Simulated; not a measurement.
The parent structure is TiC in the rock salt structure (space group Fm-3m, No. 225; a = 4.293 Å).

The change: Pb takes the place of C on all its sites; the structure is relaxed again.

Levels (PAW, earlier PAW set): PBEsol (420 eV, spin-orbit coupling left out); PBEsol+SOC (420 eV, with spin-orbit coupling).

The geometry is relaxed with PBEsol.

```
Item               Value
---------------  -------
PBEsol pressure  0.0 GPa
```

**Question.** Predict the pressure from PBEsol+SOC.

**Answer.** The pressure goes from zero to -0.7 GPa.

Single points use the geometry relaxed with PBEsol. Differences between runs with and without spin-orbit coupling are approximate. Stability against distortions was not tested. As relaxed here, TiPb is a hypothetical phase, not in the database extracts checked. The runs without spin-orbit coupling are not spin-polarised.
